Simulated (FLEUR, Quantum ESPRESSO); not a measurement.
A Quantum ESPRESSO input for a self-consistent single point of FeS2 (Pnnm, 6 atoms in the cell) (DFT, PBE, plane waves, PSlibrary ultrasoft (PBE) pseudopotentials):

```fortran
&CONTROL
   calculation = 'scf',
   prefix = 'FeS2',
   outdir = './tmp/',
   pseudo_dir = './',
   tprnfor = .true.,
   tstress = .true.,
/
&SYSTEM
   ibrav = 8,
   celldm(1) = 8.34429357,
   celldm(2) = 1.2193837318,
   celldm(3) = 0.7632148220,
   nat = 6,
   ntyp = 2,
   ecutwfc = 55,
   ecutrho = 330,
   occupations = 'fixed',
   nbnd = 22,
/
&ELECTRONS
   conv_thr = 1.0d-9,
   mixing_beta = 0.3,
/
ATOMIC_SPECIES
Fe    55.8450  Fe.pbe-n-rrkjus_psl.1.0.0.UPF
S     32.0600  S.pbe-n-rrkjus_psl.1.0.0.UPF
ATOMIC_POSITIONS {crystal}
Fe    0.50000000    0.50000000    0.50000000
Fe    0.00000000    0.00000000    0.00000000
S     0.29959000    0.87818000    0.50000000
S     0.70041000    0.12182000    0.50000000
S     0.79959000    0.62182000    0.00000000
S     0.20041000    0.37818000    0.00000000
K_POINTS {automatic}
4 3 5  0 0 0
```

Give the FLEUR input for the same structure, mesh, smearing and functional.

One input that does it (others would too):

Input of the input generator:

```
FeS2 FLAPW
&input film=f /
8.3442935732 0.0000000000 0.0000000000
0.0000000000 10.1748958365 0.0000000000
0.0000000000 0.0000000000 6.3684885338
1.0
1.0 1.0 1.0

6
26 0.5000000000 0.5000000000 0.5000000000
26 0.0000000000 0.0000000000 -0.0000000000
16 0.2995900000 0.8781800000 0.5000000000
16 0.7004100000 0.1218200000 0.5000000000
16 0.7995900000 0.6218200000 -0.0000000000
16 0.2004100000 0.3781800000 0.0000000000

&comp jspins=1 /
&kpt div1=4 div2=3 div3=5 gamma=t /
&end /
```

```xml
<?xml version="1.0" encoding="UTF-8" standalone="no"?>
<fleurInput fleurInputVersion="0.39">
   <comment>
      FeS2 FLAPW                                                                                          
   </comment>
   <calculationSetup>
      <cutoffs Kmax="4.1" Gmax="14.3" GmaxXC="14.3" numbands="0"/>
      <scfLoop itmax="60" minDistance="0.00001" maxIterBroyd="15" imix="Anderson" alpha="0.05" precondParam="0.0" spinf="2.0"/>
      <coreElectrons ctail="T" frcor="F" kcrel="0" coretail_lmax="0"/>
      <xcFunctional name="pbe" relativisticCorrections="F"/>
      <magnetism jspins="1"/>
      <soc l_soc="F" theta="0.0" phi="0.0" spav="F"/>
      <expertModes spex="0" secvar="F"/>
      <geometryOptimization l_f="T" forcealpha="1.0" forcemix="BFGS" epsdisp="0.00001" epsforce="0.00001"/>
      <ldaU l_linMix="F" mixParam="0.05" spinf="1.0"/>
   </calculationSetup>
   <cell>
      <bzIntegration valenceElectrons="56.0" mode="hist" fermiSmearingEnergy="0.0001">
         <kPointListSelection listName="default-1"/>
         <!-- k-points included here -->
         <xi:include xmlns:xi="http://www.w3.org/2001/XInclude" href="kpts.xml"> </xi:include>
      </bzIntegration>
      <!-- symmetry operations included here -->
      <xi:include xmlns:xi="http://www.w3.org/2001/XInclude" href="sym.xml"> </xi:include>
      <bulkLattice scale="1.0">
         <bravaisMatrix>
            <row-1>    8.3442935731999999     0.0000000000000000     0.0000000000000000</row-1>
            <row-2>    0.0000000000000000    10.1748958364999993     0.0000000000000000</row-2>
            <row-3>    0.0000000000000000     0.0000000000000000     6.3684885337999999</row-3>
         </bravaisMatrix>
      </bulkLattice>
   </cell>
   <atomSpecies>
      <species name="Iron (Fe)" element="Fe" atomicNumber="26">
         <mtSphere radius="2.01" gridPoints="695" logIncrement="0.017"/>
         <atomicCutoffs lmax="8" lnonsphr="6"/>
         <electronConfig flipSpins="F">
            <coreConfig>(1s1/2) (2s1/2) (2p1/2) (2p3/2)</coreConfig>
            <valenceConfig>(3s1/2) (3p1/2) (3p3/2) (4s1/2) (3d3/2) (3d5/2)</valenceConfig>
            <stateOccupation state="(3d3/2)" spinUp="1.2" spinDown="1.2"/>
            <stateOccupation state="(3d5/2)" spinUp="1.8" spinDown="1.8"/>
         </electronConfig>
         <energyParameters s="4" p="4" d="3" f="4"/>
         <lo type="SCLO" l="0" n="3" eDeriv="0"/>
         <lo type="SCLO" l="1" n="3" eDeriv="0"/>
      </species>
      <species name="Sulfur (S)" element="S" atomicNumber="16">
         <mtSphere radius="1.98" gridPoints="685" logIncrement="0.017"/>
         <atomicCutoffs lmax="8" lnonsphr="6"/>
         <electronConfig flipSpins="F">
            <coreConfig>(1s1/2) (2s1/2) (2p1/2) (2p3/2)</coreConfig>
            <valenceConfig>(3s1/2) (3p1/2) (3p3/2)</valenceConfig>
            <stateOccupation state="(3p1/2)" spinUp="0.6666666666667" spinDown="0.6666666666667"/>
            <stateOccupation state="(3p3/2)" spinUp="1.3333333333333" spinDown="1.3333333333333"/>
         </electronConfig>
         <energyParameters s="3" p="3" d="3" f="4"/>
      </species>
   </atomSpecies>
   <atomGroups>
      <atomGroup species="Iron (Fe)">
         <relPos label="                   1">1.000/2.000 1.000/2.000 1.000/2.000</relPos>
         <relPos label="                   2">.0000000000 .0000000000 .0000000000</relPos>
         <force calculate="T" relaxXYZ="TTT"/>
      </atomGroup>
      <atomGroup species="Sulfur (S)">
         <relPos label="                   3">.2995900000 -.1218200000 1.000/2.000</relPos>
         <relPos label="                   4">-.2995900000 .1218200000 1.000/2.000</relPos>
         <relPos label="                   5">-.2004100000 -.3781800000 .0000000000</relPos>
         <relPos label="                   6">.2004100000 .3781800000 .0000000000</relPos>
         <force calculate="T" relaxXYZ="TTT"/>
      </atomGroup>
   </atomGroups>
   <output dos="F" band="F" slice="F">
      <checks vchk="F" cdinf="F"/>
      <bandDOS minEnergy="-.5*Htr" maxEnergy="0.5*Htr" sigma="0.015" storeEVData="T"/>
      <vacuumDOS vacdos="F" integ="F" star="F" nstars="0" locx1="0.0" locy1="0.0" locx2="0.0" locy2="0.0" nstm="0" tworkf="0.0"/>
      <unfoldingBand unfoldBand="F" supercellX="1" supercellY="1" supercellZ="1"/>
      <plotting iplot="0" polar="F">
         <plot TwoD="T" vec1="  1.0  0.0  0.0" vec2="  0.0  1.0  0.0" vec3="  0.0  0.0  1.0" zero="  0.0  0.0  0.0" file="plot"/>
      </plotting>
      <chargeDensitySlicing numkpt="0" minEigenval="0.0" maxEigenval="0.0" nnne="0" pallst="F"/>
      <specialOutput eonly="F"/>
      <magneticCircularDichroism mcd="F" energyLo="-10.0" energyUp="0.0"/>
   </output>
  <!-- We include the file relax.xml here to enable relaxations (see documentation) -->
  <xi:include xmlns:xi="http://www.w3.org/2001/XInclude" href="relax.xml"> <xi:fallback/> </xi:include>
</fleurInput>
```

Basis, cutoffs, solver keys and any potentials are the target program's own. This input uses DFT, PBE, all-electron FLAPW (FLEUR), scalar-relativistic valence.

The starting cell comes from a database of computed structures (which also holds hypothetical and non-ambient phases and stackings), without a prior relaxation at this level. Its lattice was rescaled by a random factor within 2.5 % of one. For this run, on top of that: lattice scaled by 0.98.
